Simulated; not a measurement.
## In on the Zn site (broken-bond start) in zinc-blende ZnS

Level of theory: PBE, PAW (plane waves to 420 eV). Cell: 64 sites, 2×2×2 repeats of a cell of 8 atoms; final energies on a 2×2×2 shifted mesh. Sites at the start: the Zn site; at charges 0 and −1 In started roughly 0.95 Å off site, one bond broken, and at +1 close to the site. Finite-size correction: monopole term and site-potential alignment. Dielectric constants: PBE linear response of the host. Host gap at this level: 2.01 eV. These values are not converged in cell size to better than tenths of an eV. The semilocal functional narrows the gap, so deep levels can fall outside it. Spin–orbit coupling is left out. Each state is the lowest found from its start.

Formation energies E_f are given with the Fermi level at the valence-band maximum. Chemical conditions: S-rich (Δμ(Zn) = -1.65 eV, Δμ(In) = -1.04 eV, bounded by InS (Pnnm); only phases computed here count, gases as isolated molecules at 0 K). In₂S₃, the stable indium sulfide in S-rich conditions, isn't among them; it would lower the limit on In and raise E_f. Reference phases: In: tetragonal indium, Zn: hcp Zn.

Charges with a result: +1, 0, −1. Others weren't obtained, and one of them could lie lower, also by skipping a charge.

```json
[
 {"charge": "+1", "moment (μB)": "not spin-polarised", "largest move off a lattice site (Å)": "0.13", "image correction with alignment (eV)": "0.29", "E_f, S-rich (eV)": "-0.92"},
 {"charge": "0*", "moment (μB)": "1.0", "largest move off a lattice site (Å)": "0.26", "image correction with alignment (eV)": "–", "E_f, S-rich (eV)": "–"},
 {"charge": "−1†", "moment (μB)": "not spin-polarised", "largest move off a lattice site (Å)": "0.95", "image correction with alignment (eV)": "0.07", "E_f, S-rich (eV)": "–"}
]
```

* At this level the carrier isn't localised at the defect: at charge 0 electrons occupy the conduction band. Such a state is shallow or no state of the defect, and this cell gives it no level.

† Not settled in this cell, so no level is given: charge −1: level within 0.1 eV of a band edge or past it.

No other site or start that was run ended lower by more than 0.1 eV.

Flagged in the runs: a strain field that reaches the edge of the cell.
